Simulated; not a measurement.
Take Mg in the hcp (Mg type) structure (space group P6_3/mmc, No. 194; a = 3.1862 Å, c = 5.2235 Å) as the base.

Method: PBE (PAW, without spin-orbit coupling), earlier PAW set.

Before the change:

Lattice parameter a: 3.186 Å
c/a ratio: 1.639
Band gap: zero

The change: full substitution Mg → Na; the structure is relaxed again.

Tabulated Pauling electronegativity and covalent radius: Mg 1.31, 1.41 Å; Na 0.93, 1.66 Å.

### Question
How does this affect the lattice parameter a?

### Answer
The lattice parameter a goes up by 0.556 Å (3.186 Å → 3.742 Å).

### Question
What does the calculation give for the c/a ratio after the change?

### Answer
The c/a ratio falls by 0.0059, from 1.639 to 1.634.

### Question
What happens to the band gap?

### Answer
The band gap remains zero.

Whether these cells are dynamically stable was not tested. This is not the structure that Na has at room temperature and ambient pressure.
